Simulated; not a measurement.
Share of the 300 K lattice thermal conductivity of AlN in the zinc blende structure carried by phonons below a frequency (relaxation-time populations, PBE density-functional theory (plane waves, PAW); third-order constants from a 128-atom supercell out to 5.1 Å, harmonic mesh 8×8×8, k mesh 8×8×8, scattering mesh 21×21×21; their sum is 220 W/(m K)). These are populations in the relaxation-time approximation with three-phonon and isotope scattering only; the full solution with coherences gives 240 W/(m K) at 300 K. The cell is a database entry relaxed within its symmetry; it need not be the phase found at ambient conditions. Dynamical quadrupoles are not included, which affects long acoustic waves in this non-centrosymmetric crystal.

```tsv
ν (THz)	share (%)
1.9	5
3.7	22
5.5	39
7.3	60
9.1	80
10.9	89
12.7	94
14.5	97
16.3	99
18.1	99
19.9	99
21.7	99
23.5	100
25.3	100
```

Problem. Below which frequency is half of the heat carried, and what fraction of the spectrum's width is that?

Solution. About 6.5 THz, which is 25 % of the highest frequency, 26.0 THz.

The program is an electronic-structure code.
